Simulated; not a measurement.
Starting structure for N on the 1x1 (0001) surface of hexagonal La2O3 (cut with top plane O), one in a 2x2 cell, started at the site 'hollow O'.

Host crystal: hexagonal La2O3, with a band gap (PBE, scalar-relativistic without spin-orbit coupling).

```yaml
crystal:
  lattice:
    - [7.88132, 0.00000, 0.00000]
    - [-3.94066, 6.82542, 0.00000]
    - [0.00000, 0.00000, 30.00000]
  atoms:
    - { symbol: O, position: [0.33333, 0.16667, 0.32544] }
    - { symbol: O, position: [0.33333, 0.66667, 0.32544] }
    - { symbol: O, position: [0.83333, 0.16667, 0.32544] }
    - { symbol: O, position: [0.83333, 0.66667, 0.32544] }
    - { symbol: La, position: [0.16667, 0.33333, 0.34602] }
    - { symbol: La, position: [0.16667, 0.83333, 0.34602] }
    - { symbol: La, position: [0.66667, 0.33333, 0.34602] }
    - { symbol: La, position: [0.66667, 0.83333, 0.34602] }
    - { symbol: O, position: [0.00000, 0.00000, 0.39723] }
    - { symbol: O, position: [0.00000, 0.50000, 0.39723] }
    - { symbol: O, position: [0.50000, 0.00000, 0.39723] }
    - { symbol: O, position: [0.50000, 0.50000, 0.39723] }
    - { symbol: La, position: [0.33333, 0.16667, 0.44785] }
    - { symbol: La, position: [0.33333, 0.66667, 0.44785] }
    - { symbol: La, position: [0.83333, 0.16667, 0.44785] }
    - { symbol: La, position: [0.83333, 0.66667, 0.44785] }
    - { symbol: O, position: [0.16667, 0.33333, 0.47005] }
    - { symbol: O, position: [0.16667, 0.83333, 0.47005] }
    - { symbol: O, position: [0.66667, 0.33333, 0.47005] }
    - { symbol: O, position: [0.66667, 0.83333, 0.47005] }
    - { symbol: O, position: [0.33333, 0.16667, 0.52995] }
    - { symbol: O, position: [0.33333, 0.66667, 0.52995] }
    - { symbol: O, position: [0.83333, 0.16667, 0.52995] }
    - { symbol: O, position: [0.83333, 0.66667, 0.52995] }
    - { symbol: La, position: [0.16667, 0.33333, 0.55215] }
    - { symbol: La, position: [0.16667, 0.83333, 0.55215] }
    - { symbol: La, position: [0.66667, 0.33333, 0.55215] }
    - { symbol: La, position: [0.66667, 0.83333, 0.55215] }
    - { symbol: O, position: [0.00000, 0.00000, 0.60277] }
    - { symbol: O, position: [0.00000, 0.50000, 0.60277] }
    - { symbol: O, position: [0.50000, 0.00000, 0.60277] }
    - { symbol: O, position: [0.50000, 0.50000, 0.60277] }
    - { symbol: La, position: [0.33333, 0.16667, 0.65398] }
    - { symbol: La, position: [0.33333, 0.66667, 0.65398] }
    - { symbol: La, position: [0.83333, 0.16667, 0.65398] }
    - { symbol: La, position: [0.83333, 0.66667, 0.65398] }
    - { symbol: O, position: [0.16667, 0.33333, 0.67456] }
    - { symbol: O, position: [0.16667, 0.83333, 0.67456] }
    - { symbol: O, position: [0.66667, 0.33333, 0.67456] }
    - { symbol: O, position: [0.66667, 0.83333, 0.67456] }
    - { symbol: N, position: [0.08333, 0.16667, 0.72323] }
```

These are PBE (plane waves to 420 eV, PAW) values and carry that method's errors.

Slab: 41 atoms, 10.5 Å thick at the start under the adsorbate (thin: gaps and levels are the slab's own); k 3x3x1, smearing 0.01 eV, dipole-corrected; 20 atoms held, the rest relaxed; symmetry of the start imposed; spin-polarised, no spin-orbit, no U, no dispersion correction. Held atoms (counted from 1): 1, 2, 3, 4, 5, 6, 7, 8, 9, 10, 11, 12, 13, 14, 15, 16, 17, 18, 19, 20.

Problem. Which atoms move most when this structure relaxes, how far, and what energy is gained?

Solution. the energy falls by 1.68 eV; the adsorbate paired with a surface O atom. The run ends with a moment of 1.0 μB a cell. At the end it is bonded to 2 La + O. In PBE it is, or lies within 0.03 eV of, the lowest of the starts that converged. Moves over a fifth of the largest (Å, atoms counted from 1):

```tsv
atom	Δx	Δy	Δz
N41	0.00	0.07	-0.58
O37	0.00	0.14	0.24
La34	0.00	0.07	-0.14
```

Path of the relaxation:

| step | E − E_final (eV) | largest force component (eV/Å) |
|---|---|---|
| 1 | 1.675 | 2.903 |
| 3 | 0.196 | 0.794 |
| 4 | 0.060 | 0.412 |
| 7 | 0.006 | 0.177 |
| 8 | 0.006 | 0.175 |
| 10 | 0.001 | 0.073 |
| 11 | 0.001 | 0.050 |
| 13 | 0.000 | 0.012 |
